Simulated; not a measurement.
Start from Li$_{2}$S in the anti-fluorite structure (space group Fm-3m, No. 225).

```xyz
3
Lattice="0.0000 2.8528 2.8528 2.8528 0.0000 2.8528 2.8528 2.8528 0.0000" Properties=species:S:1:pos:R:3 pbc="T T T"
Li     1.4264     1.4264     1.4264
Li     4.2792     4.2792     4.2792
S      0.0000     0.0000     0.0000
```

Cartesian axes are those of the cell as printed.

Computed with PBE (PAW, without spin-orbit coupling).

Base values:

- Valence-band top at Γ: 0.00, 0.00, 0.00 eV

One thing is altered: biaxial strain +1.25 %, plane normal [111], relaxed out of plane (Cartesian); in-plane vectors clamped, the third vector and the atoms free.

Q: What does the calculation give for the valence-band top at Γ and in-plane stress after the change?

A: The valence-band top at Γ (three highest levels, from the VBM) goes from 0.00, 0.00, 0.00 eV to 0.00, -0.06, -0.06 eV; the mean in-plane stress (compression positive) is -1.1 GPa.

The levels and masses belong to the bands next to the band gap. No phonon test of stability was made.
